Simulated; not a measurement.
Given:

```
GaN
1.0
    6.06454     0.00000     0.00000
    0.00000     3.29546     0.00000
    0.00000     0.00000     5.40893
Ga N
4 4
Direct
  0.70169   0.75000   0.93643
  0.79831   0.25000   0.43643
  0.29831   0.25000   0.06357
  0.20169   0.75000   0.56357
  0.35831   0.75000   0.87412
  0.14169   0.25000   0.37412
  0.64169   0.25000   0.12588
  0.85831   0.75000   0.62588
```

This is a hypothetical orthorhombic (Pnma) form of GaN, not the stable wurtzite phase, with its atoms relaxed in the presence of the added electrons. No spin polarisation.

2.16 electrons added to each cell, a density of 2.0×10^22 cm⁻³, with a uniform compensating background at fixed cell and a 300 K Fermi–Dirac width.

Level of theory: PBE/PAW, scalar-relativistic without spin-orbit coupling. Settings: 8×14×9 k-points, 0.0259 eV Fermi–Dirac smearing.

**Question.** Predict the gap between the host's bands and gap character.

**Answer.** The gap between the host's bands comes out as 0.87 eV and the gap character is direct at Γ.

Carriers are added with a uniform compensating background; total energy and stress of such cells depend on the potential's zero and are not compared. No symmetry-breaking start was tried, so stability is untested.
